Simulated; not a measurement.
Consider a 16-atom cell of (Al,Ga,In)P started in the zinc blende structure, site fractions Al 0.500, Ga 0.125, In 0.375, short-range order -0.12 in the first shell of the mixed sites (0 is random, a negative value favours unlike neighbours), space group Cm at the end. Its start:

```xyz
16
Lattice="0.0009 5.6388 5.6366 5.6375 0.0000 5.6375 5.6405 5.6427 -0.0030" Properties=species:S:1:pos:R:3 pbc="T T T"
Al    -0.0473    -0.0442     0.0473
Al     2.8463     2.8510    -0.0025
In     2.7814     0.0112     2.8561
Al     5.6400     2.8510     2.7912
In     0.0129     2.7841     2.8470
Ga     2.8378     5.6336     2.7997
In     2.7905     2.7841     5.6245
Al     5.6775     5.6775     5.5974
P      1.4149     1.4102     1.2485
P      4.2137     4.2270     1.4238
P      4.3890     1.4102     4.2226
P      6.9784     4.1589     4.2965
P      1.4136     4.3866     4.2239
P      4.1558     6.9782     4.2888
P      4.3035     4.3098     6.9714
P      6.9861     6.9782     7.1192
```

The mixing enthalpy is taken against the end members in the zinc blende type, relaxed in the same cell and mesh.

Calculation: PBE (plane waves to 420 eV, PAW). Scalar-relativistic, without spin–orbit coupling; PBE gaps are too small against experiment. Its k-point mesh 4×4×4, Fermi–Dirac width 0.01 eV.

```json
[
 {"end member": "AlP", "weight": "0.500", "volume per atom (Å³)": "20.91", "PBE gap (eV)": "1.63"},
 {"end member": "GaP", "weight": "0.125", "volume per atom (Å³)": "20.88", "PBE gap (eV)": "1.57"},
 {"end member": "InP", "weight": "0.375", "volume per atom (Å³)": "26.46", "PBE gap (eV)": "0.44"}
]
```

**Question.** Predict the alloy's volume, bond lengths, mixing enthalpy and gap.

**Answer.** 
| Property | Value |
|---|---|
| volume per atom | 22.84 Å³ |
| Al–P bonds | 2.410 Å on average, from 2.347 to 2.456 (16) |
| In–P bonds | 2.533 Å on average, from 2.508 to 2.559 (12) |
| Ga–P bonds | 2.430 Å on average, from 2.393 to 2.469 (4) |
| mixing enthalpy per site of the mixed sublattice | 55 meV |
| departure of the mean lattice parameter from Vegard's line | under 0.15 %, inside the noise of the relaxations |
| PBE gap over the mesh and listed points off it | 1.22 eV |
